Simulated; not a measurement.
**F on the (100) surface of silicon (2x1 dimers with F on every atom; a constructed slab, bottom: monofluoride dimers), one in a cell of 60 Å², started at the site 'top F #2'**

Method: PBE (plane waves to 420 eV, PAW).

Model: 41-atom slab, 12.3 Å thick at the start with caps and adatoms under the adsorbate (thin: gaps and levels are the slab's own), 3x3x1 mesh, Fermi-Dirac 0.01 eV, dipole correction, 20 atoms held, the rest relaxed; start symmetry kept, larger cells not searched; spin-polarised, ending with about 1.0 μB a cell; orders that need a larger cell were not tried, no spin-orbit, no U, no dispersion correction. At the end it is bonded to Si. In PBE it is, or lies within 0.03 eV of, the lowest of the starts that converged.

- energy of the end state, in which the adsorbate broke or entered a bond of the host, against ½ F2(g) = -2.76 eV
- change of the step from the bottom to the top vacuum level, against the clean slab = -0.025 eV
- height of the binding atom over the mean of the host atoms within 0.3 Å of the top one = -0.060 Å
- magnetic moment of the cell = 1.00 μB
- largest move of a host atom (a fluorine of the starting surface) = 1.98 Å
- caution = the host itself rearranges in this cell, so the energy holds part of a reconstruction
- note = in the relaxation the adsorbate left its starting site by 0.6 Å

A negative adsorption energy means that the adsorbate is more stable on the surface than in its reference.
